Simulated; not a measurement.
```
CELL_PARAMETERS angstrom
      4.95817     0.00000     0.00000
      0.00000     4.95817     0.00000
      0.00000     0.00000     6.87330
ATOMIC_POSITIONS crystal
  Si 0.19426 0.19426 0.00000
  Si 0.30574 0.69426 0.75000
  Si 0.80574 0.80574 0.50000
  Si 0.69426 0.30574 0.25000
  O  0.61714 0.73646 0.68582
  O  0.76354 0.11714 0.43582
  O  0.38286 0.26354 0.18582
  O  0.23646 0.88286 0.93582
  O  0.11714 0.76354 0.56418
  O  0.26354 0.38286 0.81418
  O  0.88286 0.23646 0.06418
  O  0.73646 0.61714 0.31418
```

No spin polarisation.

The values are results of DFT with PBEsol, PAW potentials and a 420 eV plane-wave cutoff, scalar-relativistic without spin-orbit coupling, not measurements. Settings: 5×5×4 k-points, 0.05 eV Fermi–Dirac smearing.

Problem. Predict the gap character, band gap, width of the top valence band and valence-band top at Γ.

Solution. 
- Gap character = direct at Γ
- Band gap = 5.62 eV
- Width of the top valence band = 0.58 eV
- Valence-band top at Γ (three highest levels, from the VBM) = 0.00, -0.36, -0.36 eV

Load acts through the strain it causes; cell and atoms are relaxed under it. No phonon test of stability was made. The cell was made from SiO$_{2}$ (space group P4_32_12, No. 96) by this change: pressure 0.7 GPa.
